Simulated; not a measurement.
Terminations of the (111) surface of fcc Ag, measured from the surface 'clean 1x1'. Atoms come from or go to: Ag: fcc Ag, Au: fcc Au, Cu: fcc Cu, Ga: alpha gallium, Ge: germanium, In: tetragonal indium, Mn: fcc-type Mn, layered antiferromagnet, Ru: hcp Ru, Si: silicon, V: bcc V. ΔE is the energy of forming the row's surface from that one (negative: more stable at these reservoirs); the vacuum level's shift is aligned on the shared bottom. No zero-point or thermal terms. These are constructed structures in small cells; real faces may alloy, dewet or reconstruct in larger ones, and not all known structures of the face are among them. Slabs of about 12 Å, Fermi-Dirac smearing of 0.1 eV. Bottom of the slabs: a bare face, its two planes held. Relaxed from the named starts with such symmetry as they have, on meshes of like density; energies extrapolated to zero smearing; spin only where a row says so; no spin-orbit coupling, no U. Brackets mark spin-polarised runs, whose order is one that fits the cell. A dash marks a value that is undefined for that row (no clear gap, or no work function of a gapped slab) or was not read reliably on its mesh.

Level of theory: PBE (plane waves to 420 eV, PAW).

```
surface                                                                   atoms added per 1x1  ΔE per 1x1 (eV)  shift of the vacuum level (eV)  work function (eV)
-----------------------------------------------------------------------  --------------------  ---------------  ------------------------------  ------------------
a pseudomorphic layer of In in the other hollow                                         +1 In       (withheld)                           -0.61                3.82
(√3x√3)R30° surface alloy, Ga on one Ag site of the top plane            -0.333 Ag, +0.333 Ga            -0.08                            0.01                4.42
a layer of Si in place of the third plane                                        -1 Ag, +1 Si             0.59                            0.04                4.48
one row in 4 of the top plane missing                                                -0.25 Ag             0.10                           -0.22                4.22
a pseudomorphic layer of Si in the host's stacking                                      +1 Si             0.58                            0.29                4.72
a pseudomorphic layer of V in the host's stacking [spin, 2.3 μB a cell]                  +1 V             1.58                            0.04                4.46
a layer of Cu in place of the second plane                                       -1 Ag, +1 Cu       (withheld)                           -0.12                4.34
a layer of Au in place of the second plane                                       -1 Ag, +1 Au            -0.05                            0.14                4.58
a pseudomorphic layer of Ge in the host's stacking                                      +1 Ge             0.09                           -0.13                4.31
a pseudomorphic layer of Ru in the other hollow                                         +1 Ru       (withheld)                            0.90                5.34
a pseudomorphic layer of Si in the other hollow                                         +1 Si             0.58                            0.29                4.73
a layer of Mn in place of the third plane [spin, 3.9 μB a cell]                  -1 Ag, +1 Mn       (withheld)                           -0.04                4.41
```

Some entries are withheld; supply them.


- a pseudomorphic layer of In in the other hollow, ΔE per 1x1 (eV): 0.00
- a layer of Cu in place of the second plane, ΔE per 1x1 (eV): 0.30
- a pseudomorphic layer of Ru in the other hollow, ΔE per 1x1 (eV): 1.99
- a layer of Mn in place of the third plane [spin, 3.9 μB a cell], ΔE per 1x1 (eV): 0.69
